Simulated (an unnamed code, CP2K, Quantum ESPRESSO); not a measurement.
# Code comparison for a (100) slab of Pt (cut from a parent of space group no. 225; 6 atoms in the cell)

Self-consistent single point, at a second geometry (lattice scaled in the plane by 0.98). First geometry:

```
CELL_PARAMETERS angstrom
      2.81667     0.00000     0.00000
     -2.81667     2.81667     0.00000
      0.00000     0.00000    25.85790
ATOMIC_POSITIONS crystal
  Pt 0.00000 0.00000 0.38563
  Pt 0.00000 0.50000 0.30938
  Pt 0.00000 0.00000 0.53812
  Pt 0.00000 0.50000 0.46187
  Pt 0.00000 0.00000 0.69062
  Pt 0.00000 0.50000 0.61437
```

Shared settings, as the unnamed code writes them: kpoints.mp_grid.grid = 9 9 1; scf.occupations.method = fermi_dirac; scf.occupations.width = 0.1 eV. Potentials and cutoffs stand in the table.

```csv
code,model,ΔF from the first geometry (meV/atom),largest force (eV/Å),cutoff
unnamed code,"PBE, PAW files",-10.8,0.305,default
Quantum ESPRESSO,"PBE, PSlibrary PAW (PBE) pseudopotentials",-6.2,0.306,45 Ry
CP2K,"PBE, GPW, DZVP-MOLOPT-SR-GTH basis, GTH-PBE potentials (GTH_POTENTIALS)",-9.1,0.281,grid 500 Ry
```

Size of the force on each atom (eV/Å): Sizes of forces hide their directions.

| code | Pt1 | Pt2 | Pt3 | Pt4 | Pt5 | Pt6 |
|---|---|---|---|---|---|---|
| unnamed code | 0.305 | 0.144 | 0.078 | 0.078 | 0.144 | 0.305 |
| Quantum ESPRESSO | 0.306 | 0.215 | 0.078 | 0.078 | 0.215 | 0.306 |
| CP2K | 0.281 | 0.197 | 0.079 | 0.078 | 0.197 | 0.280 |

On the unnamed code's run: spin-orbit coupling is off. Spin polarisation is off.

The spread over the programs that give each value: ΔF from the first geometry within 4.6 meV/atom; largest force within 0.025 eV/Å.

CP2K uses small atom-centred bases, whose incompleteness enters pressures, forces and empty levels differently from a plane-wave cutoff.

The starting cell comes from a database of computed structures (which also holds hypothetical and non-ambient phases and stackings), without a prior relaxation at this level. The slab is cut from that crystal, and its faces are unrelaxed. Its lattice was rescaled in the plane by a random factor within 2.5 % of one. For this run, on top of that: lattice scaled in the plane by 0.98.

Keys are those of the unnamed code.
